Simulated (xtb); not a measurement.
xtb 6.7.1, GFN2-xTB: Zn(F)(hfac)(dme), 32 atoms. The geometry is a generated start, not checked to be a minimum at this level.

- method: GFN2-xTB
- --acc: 1 (default)
- --etemp (K): 300 (default)
- detailed input (--input): none: ANC optimiser, Lindh (1995) Hessian, microcycle=20, maxdispl=1.0, hlow=0.01 (default)
- basis functions: 95
- valence electrons: 122

Charge 0 and multiplicity 1 are set for this test and not shown to be the ground state.

The structure is relaxed from this start with --opt LEVEL for the levels crude, sloppy, loose, lax, normal, tight, vtight, extreme, once each. Up to the end of the extreme run atoms move by at most 0.87 Å along an axis.

### Question
Which level is enough to come within 1 meV of the tightest end point?

### Answer
tight: 35 cycles against 56, ending 0.19 meV above.

```json
[
 {"level": "crude", "cycles": "1", "energy above the extreme run (meV)": "21", "gradient norm (eV/Å)": "0.17"},
 {"level": "sloppy", "cycles": "1", "energy above the extreme run (meV)": "21", "gradient norm (eV/Å)": "0.17"},
 {"level": "loose", "cycles": "1", "energy above the extreme run (meV)": "21", "gradient norm (eV/Å)": "0.17"},
 {"level": "lax", "cycles": "17", "energy above the extreme run (meV)": "3.4", "gradient norm (eV/Å)": "0.078"},
 {"level": "normal", "cycles": "19", "energy above the extreme run (meV)": "3.0", "gradient norm (eV/Å)": "0.035"},
 {"level": "tight", "cycles": "35", "energy above the extreme run (meV)": "0.19", "gradient norm (eV/Å)": "0.0071"},
 {"level": "vtight", "cycles": "52", "energy above the extreme run (meV)": "under 0.01", "gradient norm (eV/Å)": "0.0023"},
 {"level": "extreme", "cycles": "56", "energy above the extreme run (meV)": "—", "gradient norm (eV/Å)": "0.0015"}
]
```
